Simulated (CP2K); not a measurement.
CP2K 2026.2, DFT, PBE, Gaussian and plane waves, DZVP-MOLOPT bases, GTH-PBE potentials: diamond-structure Ge (Ge36), 36 atoms. Basis and mesh were picked for this test and aren't claimed converged.

```yaml
cell: 12.00, 12.00, 8.00 Å; 60, 60, 60°
SCF method: diagonalisation with mixing (no OT or OUTER_SCF section)
task: scf
basis: Ge=DZVP-MOLOPT-SR-GTH-q4
GLOBAL/RUN_TYPE: ENERGY_FORCE
GLOBAL/PRINT_LEVEL: LOW
QS/METHOD: GPW
SCF/SCF_GUESS: ATOMIC
SCF/MAX_SCF: 150
SCF/DIAGONALIZATION/ALGORITHM: STANDARD
SCF/MIXING/METHOD: BROYDEN_MIXING
SCF/MIXING/ALPHA: 0.4
SCF/MIXING/NBUFFER: 8
SCF/ADDED_MOS: 17
SCF/SMEAR/METHOD: FERMI_DIRAC
SCF/SMEAR/ELECTRONIC_TEMPERATURE: [K] 300
KPOINTS/SCHEME: MONKHORST-PACK 2 2 2
KPOINTS/GAMMA_CENTERED: T
GLOBAL/PREFERRED_DIAG_LIBRARY: ELPA (default)
SCF/MIXING/BETA: 0.5 (default)
MGRID/NGRIDS: 4 (default)
basis functions (base settings): 468
```

It runs on a single node (Intel Xeon 6 (Granite Rapids), 96 cores on 1 socket, 2 hardware threads a core, 3 L3 cache groups, 3 NUMA nodes).

Times are wall-clock medians of two to five runs, from launch to exit, with nothing else on the machine. Processes are pinned to neighbouring cores unless said otherwise. Build: conda-forge: MPICH, OpenMP, OpenBLAS, FFTW, ScaLAPACK, ELPA, COSMA, DBCSR on BLAS. Other compilers and libraries give other times. Scratch files lie in a memory file system.

First run (24 ranks, QS/EPS_DEFAULT = 1e-12, MGRID/CUTOFF = 280 Ry, MGRID/REL_CUTOFF = 50 Ry, SCF/EPS_SCF = 1e-06):

```
 SUBROUTINE                       CALLS  ASD         SELF TIME        TOTAL TIME
                                MAXIMUM       AVERAGE  MAXIMUM  AVERAGE  MAXIMUM
 CP2K                                 1  1.0    0.004    0.005    3.956    3.956
 qs_forces                            1  2.0    0.000    0.000    3.917    3.917
 qs_energies                          1  3.0    0.000    0.000    3.616    3.616
 scf_env_do_scf                       1  4.0    0.000    0.000    3.390    3.393
 scf_env_do_scf_inner_loop            9  5.0    0.001    0.001    3.390    3.393
 rebuild_ks_matrix                   10  6.7    0.000    0.000    1.356    1.498
 qs_ks_build_kohn_sham_matrix        10  7.7    0.002    0.002    1.356    1.498
 qs_ks_update_qs_env                  9  6.0    0.000    0.000    1.225    1.351
 sum_up_and_integrate                10  8.7    0.000    0.000    1.048    1.190
 integrate_v_rspace                  10  9.7    0.002    0.002    1.046    1.187
 qs_scf_new_mos_kp                    9  6.0    0.000    0.000    0.972    1.083
 do_general_diag_kp                   9  7.0    0.001    0.001    0.972    1.083
 grid_integrate_task_list            10 10.7    0.928    1.070    0.928    1.070
 qs_rho_update_rho_low               10  6.0    0.000    0.000    1.020    1.021
 calculate_rho_elec                  10  7.0    0.003    0.005    1.020    1.021
 grid_collocate_task_list            10  8.0    0.755    0.862    0.755    0.862
 dbcsr_desymmetrize_deep            661  8.3    0.008    0.009    0.340    0.495
 mp_alltoall_i22                   1178  9.6    0.316    0.478    0.316    0.478
 cp_cfm_geeig                         9  8.0    0.000    0.000    0.423    0.429
 density_rs2pw                       10  8.0    0.000    0.000    0.258    0.359
 transfer_rs2pw                      41  9.0    0.000    0.000    0.219    0.317
 copy_dbcsr_to_fm                   357  7.7    0.002    0.002    0.251    0.297
 transfer_rs2pw_140                  11  9.8    0.039    0.041    0.195    0.295
 cp_cfm_heevd                         9  9.0    0.000    0.000    0.278    0.283
 cp_cfm_heevd_base                    9 10.0    0.278    0.283    0.278    0.283
 mp_sendrecv_dv                     943 11.0    0.172    0.271    0.172    0.271
 fft_wrap_pw1pw2                    179 10.9    0.001    0.001    0.239    0.242
 qs_vxc_create                       10  8.7    0.000    0.001    0.236    0.238
 xc_vxc_pw_create                    10  9.7    0.004    0.005    0.236    0.238
 fft_wrap_pw1pw2_140                119 12.1    0.007    0.008    0.223    0.226
 write_kpoints_restart                9  6.0    0.000    0.000    0.199    0.202
 cp_fm_write_unformatted             53  7.0    0.016    0.172    0.044    0.183
 fft3d_ps                           179 12.9    0.084    0.099    0.179    0.182
 qs_ks_update_qs_env_forces           1  3.0    0.000    0.000    0.165    0.182
 mp_send_dv                          53  8.0    0.027    0.165    0.027    0.165
 xc_rho_set_and_dset_create          10 10.7    0.003    0.004    0.142    0.152
 cp_fm_start_copy_general           464  8.1    0.017    0.026    0.140    0.144
 xc_pw_derive                        60 11.7    0.000    0.000    0.129    0.135
 kpoint_density_transform            10  7.7    0.001    0.001    0.133    0.134
 mp_allgather_i                     928  9.1    0.114    0.121    0.114    0.121
 build_core_hamiltonian_matrix_       1  3.0    0.000    0.000    0.104    0.120
 potential_pw2rs                     10 10.7    0.000    0.000    0.116    0.117
 init_scf_run                         1  4.0    0.000    0.000    0.116    0.116
 scf_env_initial_rho_setup            1  5.0    0.000    0.000    0.116    0.116
 dbcsr_complete_redistribute        517  9.0    0.020    0.028    0.109    0.111
 build_core_ppnl_forces               1  4.0    0.090    0.104    0.090    0.104
```

Second run:

```
 SUBROUTINE                       CALLS  ASD         SELF TIME        TOTAL TIME
                                MAXIMUM       AVERAGE  MAXIMUM  AVERAGE  MAXIMUM
 CP2K                                 1  1.0    0.014    0.017    9.284    9.284
 qs_forces                            1  2.0    0.000    0.000    9.157    9.157
 qs_energies                          1  3.0    0.000    0.000    8.477    8.477
 scf_env_do_scf                       1  4.0    0.000    0.000    7.951    7.954
 scf_env_do_scf_inner_loop            9  5.0    0.001    0.001    7.951    7.954
 rebuild_ks_matrix                   10  6.7    0.000    0.000    4.738    4.871
 qs_ks_build_kohn_sham_matrix        10  7.7    0.002    0.002    4.738    4.871
 qs_ks_update_qs_env                  9  6.0    0.000    0.000    4.223    4.340
 fft_wrap_pw1pw2                    179 10.9    0.003    0.003    2.566    2.616
 fft_wrap_pw1pw2_450                119 12.1    0.068    0.076    2.469    2.519
 qs_vxc_create                       10  8.7    0.001    0.001    2.329    2.335
 xc_vxc_pw_create                    10  9.7    0.034    0.043    2.328    2.334
 qs_rho_update_rho_low               10  6.0    0.000    0.000    2.301    2.302
 calculate_rho_elec                  10  7.0    0.012    0.013    2.301    2.302
 sum_up_and_integrate                10  8.7    0.000    0.000    1.856    1.989
 integrate_v_rspace                  10  9.7    0.002    0.003    1.844    1.977
 fft3d_ps                           179 12.9    1.129    1.144    1.828    1.874
 xc_pw_derive                        60 11.7    0.001    0.001    1.520    1.576
 xc_rho_set_and_dset_create          10 10.7    0.033    0.044    1.222    1.269
 density_rs2pw                       10  8.0    0.001    0.001    1.156    1.267
 grid_collocate_task_list            10  8.0    1.124    1.232    1.124    1.232
 xc_pw_divergence                    10 10.7    0.001    0.001    1.041    1.089
 qs_scf_new_mos_kp                    9  6.0    0.000    0.000    0.967    1.086
 do_general_diag_kp                   9  7.0    0.001    0.001    0.967    1.086
 grid_integrate_task_list            10 10.7    0.917    1.049    0.917    1.049
 potential_pw2rs                     10 10.7    0.001    0.001    0.925    0.928
 transfer_rs2pw                      41  9.0    0.000    0.001    0.719    0.833
 transfer_rs2pw_450                  11  9.8    0.276    0.281    0.608    0.728
 transfer_pw2rs                      41 11.6    0.000    0.000    0.696    0.697
 transfer_pw2rs_450                  11 12.3    0.331    0.340    0.594    0.598
 qs_ks_update_qs_env_forces           1  3.0    0.000    0.000    0.548    0.563
 mp_sendrecv_dv                     943 11.0    0.388    0.497    0.388    0.497
 gspace_mixing                        8  6.0    0.008    0.008    0.493    0.493
 dbcsr_desymmetrize_deep            661  8.3    0.008    0.010    0.333    0.492
 mp_alltoall_i22                   1178  9.6    0.309    0.475    0.309    0.475
 xc_functional_eval                  10 11.7    0.000    0.000    0.425    0.460
 pbe_lda_eval                        10 12.7    0.425    0.459    0.425    0.459
 mp_alltoall_z22v                   179 14.9    0.392    0.441    0.392    0.441
 cp_cfm_geeig                         9  8.0    0.000    0.000    0.424    0.433
 x_to_yz                             98 14.0    0.175    0.188    0.379    0.406
 yz_to_x                             81 13.7    0.128    0.133    0.315    0.350
 broyden_mixing                       8  7.0    0.323    0.327    0.332    0.334
 mp_waitall_1                      2857 11.3    0.311    0.328    0.311    0.328
 pw_derive                           90 12.0    0.311    0.323    0.311    0.323
 init_scf_run                         1  4.0    0.000    0.000    0.311    0.311
 scf_env_initial_rho_setup            1  5.0    0.000    0.000    0.311    0.311
```

Which of these changes turns the first timing block into the second?
A) MGRID/REL_CUTOFF = 20 Ry
B) MGRID/CUTOFF = 900 Ry
C) QS/EPS_DEFAULT = 1e-08
D) SCF/EPS_SCF = 1e-07

B, MGRID/CUTOFF = 900 Ry. The largest move is in FFTs and plane-wave array work (fft*, pw_*): 0.13 s to 2.8 s. The other changes gave 4.0 s (MGRID/REL_CUTOFF = 20 Ry), 3.9 s (QS/EPS_DEFAULT = 1e-08), 5.5 s (SCF/EPS_SCF = 1e-07), against 11 s here and 5.2 s at first.
